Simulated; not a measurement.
Defect migration in theta Al2O3: interstitial H, charge state +1. The step: several atoms move together, H the farthest; the atom moves 2.52 Å along (0.00, 0.00, 0.45) of the unit cell; the moving atom starts with neighbours O at 1.11, O at 1.32 Å and ends with O at 1.05, O at 1.54 Å. A PBE band (plane-wave PAW, the Γ point alone, 120 host sites, 119 SCF runs with any check of the saddle's order, static, no finite-size correction) gives a forward barrier of 1.62 eV. The check of the saddle point's order was inconclusive. The host's phase is taken as given; its stability against other phases was not computed. The charge state is imposed; whether it is stable for some Fermi level was not computed. Sites that were not tried may lie lower.

Single points at the band's start and saddle point can refine it. Rough cost of one point, in units of the band's mean SCF on the same machine:

```
Level                                             Cost of one point
------------------------------------------------  -----------------
PBE, a 2×2×2 k-point mesh shifted by half a step            about 7
r2SCAN at 500 eV, the Γ point alone                         about 3
```

Problem. Which of these move the barrier by more than 0.1 eV, and how far does each move it?

Solution. Not one does. PBE, a 2×2×2 k-point mesh shifted by half a step: 0.00 eV; r2SCAN at 500 eV, the Γ point alone: +0.01 eV. Each functional is compared with PBE at the same k-points.

The program is a quantum-chemistry and plane-wave code.
